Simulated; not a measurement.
# F on the 1x1 (10-10) surface of wurtzite ZnO (cut with top plane O + Zn), one in a 2x1 cell, started at the site 'bridge Zn-Zn (span 3.3 Å)'

Level of theory: PBE (plane waves to 420 eV, PAW).

Set-up: 33 atoms, 9.4 Å thick at the start under the adsorbate (thin: gaps and levels are the slab's own); mesh 3x4x1; 0.01 eV smearing; dipole correction on; 16 atoms held, the rest relaxed; start symmetry kept, larger cells not searched; spin-polarised, ending with about 0.5 μB a cell, a value that depends on the mesh; orders that need a larger cell were not tried, no spin-orbit, no U, no dispersion correction. The slab shows no gap on its mesh. At the end it is bonded to 2 Zn. In PBE it is, or lies within 0.03 eV of, the lowest of the starts that converged.

```
Item                                                                                                                      Value
--------------------------------------------------------------------------------------  ---------------------------------------
adsorption energy against ½ F2(g)                                                                                      -1.54 eV
work function of the top face                                                                                           7.30 eV
change of the step from the bottom to the top vacuum level, against the clean slab                                      1.52 eV
energy released by relaxation                                                                                           3.52 eV
height of the binding atom over the mean of the host atoms within 0.3 Å of the top one                                  1.441 Å
nearest host atoms of the binding atom                                                  Zn at 2.02 Å, Zn at 2.02 Å, O at 2.57 Å
largest move of a host atom                                                                                              0.42 Å
cost                                                                                               very roughly 26 core-minutes
```

A negative adsorption energy means that the adsorbate is more stable on the surface than in its reference.
